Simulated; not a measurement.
The starting structures come from a database of crystals and need not be the phases stable at ambient conditions.

 Where the default PAW files enter, the runs use the earlier of the program's two default sets.

Input:

```
LiTaO3
1.0
    4.92779     0.00000     0.00000
    0.00000     6.41438     0.00000
    0.00000     0.00000     8.54838
Li Ta O
4 4 12
Cartesian
  0.00000   3.20719   0.00000
  2.46389   0.00000   0.00000
  2.46389   0.00000   4.27419
  0.00000   3.20719   4.27419
  2.65012   2.00661   2.13709
  2.27767   4.40777   6.41128
  0.18622   1.20058   6.41128
  4.74157   5.21380   2.13709
  3.38993   0.21847   2.13709
  1.53786   6.19591   6.41128
  0.92603   2.98872   6.41128
  4.00176   3.42566   2.13709
  0.89671   5.24664   0.68789
  4.03108   1.16774   7.86049
  3.36060   4.37493   7.86049
  1.56719   2.03945   0.68789
  1.56719   2.03945   3.58630
  3.36060   4.37493   4.96208
  4.03108   1.16774   4.96208
  0.89671   5.24664   3.58630
```

Space group of this cell: Pnma. This is not the ferroelectric R3c phase that LiTaO3 has at ambient conditions: here Ta has only four close oxygen neighbours instead of an octahedron, so the gaps are not those of the familiar material. The cell is taken as given; by PBEsol its mean pressure is -5.3 GPa.

All values below come from PBEsol (plane waves, PAW).

The current runs along the normal of the first two printed vectors; no spin-orbit coupling. Scaled by the factor s: both lengths across the current (ions clamped). Meshes 6×6×4 and 6×6 across the current in all rows.

```json
[
 {"s": "0.98", "mean pressure (GPa)": "0.7", "band gap (eV)": "?"},
 {"s": "1.00", "mean pressure (GPa)": "-5.3", "band gap (eV)": "3.48"},
 {"s": "1.02", "mean pressure (GPa)": "-10.2", "band gap (eV)": "3.36"}
]
```

Question: Take the slope of the band gap against ln s from the two given rows, extrapolate to s = 0.98, and say what the run there gives.

Answer: Slope = (3.36 − 3.48) / ln 1.02 = -6.06 eV. The line gives 3.48 + (-6.06) × ln 0.98 = 3.60 eV. The run gives 3.58 eV, which agrees with the line to about the rounding of the printed gaps.
